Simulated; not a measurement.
```
AlAs
1.0
    0.00000     2.78368     2.78368
    2.78368     0.00000     2.78368
    2.78368     2.78368     0.00000
Al As
1 1
Direct
  0.00000   0.00000   0.00000
  0.75000   0.75000   0.75000
```

Computed with r2SCAN with spin-orbit coupling, rigid bands (plane waves, PAW). Condition of this run: hydrostatic pressure 5 GPa (the target of the relaxation). Cell: cell and atoms relaxed with r2SCAN, then loaded as said.

Problem. Predict the hole conductivity mass (n e² τ/σ) at 300 K, by direction if it differs.

Solution. 0.58 mₑ.

Problem. What conductivity effective mass do dilute electrons have at 300 K?

Solution. 0.32 mₑ.

Problem. And the band gap?

Solution. 1.62 eV at this level; semilocal functionals usually fall short of the measured gap.

Rigid bands, one relaxation time for all states, no polarons.
